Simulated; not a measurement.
What biaxial strain −1.25 %, plane normal [111], relaxed out of plane does to NaCl

Start from NaCl in the rock salt structure (space group Fm-3m, No. 225; a = 5.696 Å). Axes: x, y, z lie along the cube axes.

One thing is altered: biaxial strain −1.25 %, plane normal [111], relaxed out of plane (Cartesian); in-plane vectors clamped, the third vector and the atoms free.

Computed with PBE/PAW, without spin-orbit coupling. k-mesh 10×10×10 (Γ-centred); smearing 0.05 eV (Fermi–Dirac).

```csv
quantity,base,changed,shift
volume per atom,23.09 Å³,22.74 Å³,-0.356 Å³
space group,Fm-3m (No. 225),R-3m (No. 166),–
shortest interatomic distance,2.848 Å,2.833 Å,-0.0144 Å
energy relative to the base (free energy F),0 meV/atom,+1.0 meV/atom,+1.0 meV/atom
"pressure (mean of the normal stresses, compression positive)",0.00 GPa,0.38 GPa,+0.38 GPa
band gap,5.00 eV,5.02 eV,+0.027 eV
gap character,direct at Γ,direct at Γ,–
electron mass,0.40 mₑ (at Γ),0.40 mₑ (at Γ),–
"valence-band top at Γ (three highest levels, from the VBM)","0.00, 0.00, 0.00 eV","0.00, 0.00, -0.08 eV",–
out-of-plane strain,–,+0.97 %,–
ratio −ε⊥/ε∥,–,0.77,–
mean in-plane stress (compression positive),–,+0.6 GPa,–
```

Effective masses come from finite differences of ±0.01 Å⁻¹. Whether these cells are dynamically stable was not tested. Labels are those of the standard path for the cell's own space group.
